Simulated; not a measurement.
Consider SnTe in the rock salt structure (space group Fm-3m, No. 225; a = 6.409 Å). Axes: x, y, z lie along the cube axes.

All numbers come from plane-wave PAW DFT at the PBE level (unnamed code 420 eV), scalar-relativistic without spin-orbit coupling.

The change: uniaxial strain ε_zz = +0.50 %, all other strain components held at zero; the atoms relax in the strained cell.

**Question.** Predict the stress tensor and what it implies for the stiffness.

**Answer.** Stress of the strained cell less that of the base (GPa, compression positive):
```
  -0.02    0.00    0.00
   0.00   -0.02    0.00
   0.00    0.00   -0.56
```

Then −Δσ_ii/ε with ε = 0.0050 gives relaxed-ion elastic constants: C33 ≈ 111 GPa.

Whether these cells are dynamically stable was not tested.
